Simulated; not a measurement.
**V_O in an ordered model of crystalline InGaZnO4 (ordered Ga and Zn layers)**

Computed with PBE, PAW (plane waves to 420 eV). The supercell holds 189 host sites (3×3×1 repeats of a cell of 21 atoms), with a 2×2×1 Γ-centred k-point sampling for the final energies. Site at the start: the O(1) site. Charged cells carry a point-charge image correction with potential alignment at far atoms. Dielectric constants: PBE linear response of the host. Host gap at this level: 1.11 eV. These values are not converged in cell size to better than tenths of an eV. PBE underestimates the host's gap, which shifts levels and can delocalise carriers. Spin–orbit coupling is left out, which matters little for band edges of O 2p and metal s character. Each state is the lowest found from its start.

Charges with a result: +2, +1, 0, −1. Others weren't obtained, and one of them could lie lower, also by skipping a charge.

```json
[
 {"charge": "+2", "moment (μB)": "not spin-polarised", "point group": "C3v", "largest move off a lattice site (Å)": "0.24", "image correction with alignment (eV)": "0.28"},
 {"charge": "+1*", "moment (μB)": "fractional", "point group": "–", "largest move off a lattice site (Å)": "0.13", "image correction with alignment (eV)": "–"},
 {"charge": "0†", "moment (μB)": "not spin-polarised", "point group": "–", "largest move off a lattice site (Å)": "0.09", "image correction with alignment (eV)": "0.00"},
 {"charge": "−1*", "moment (μB)": "quenched", "point group": "C3v", "largest move off a lattice site (Å)": "0.10", "image correction with alignment (eV)": "–"}
]
```

* At this level the carrier isn't localised at the defect: at charge +1 electrons occupy the conduction band; at charge −1 electrons occupy the conduction band. Such a state is shallow or no state of the defect, and this cell gives it no level.

† Not settled in this cell, so no level is given: charge 0: level within 0.1 eV of a band edge or past it.

Point groups are those of the whole cell at tolerances of 0.03 and 0.1 Å ("near" where only the looser one holds); none is given for unsettled states.

Starting moments that weren't kept: charge +1 began with 1 μB and ended with 0.5; charge −1 began with 1 μB and ended with 0.0.

Flagged in the runs: a doubtful potential alignment, a host whose relaxation on this sampling wasn't shown to rest.

All states together cost very roughly 16 core-hours.
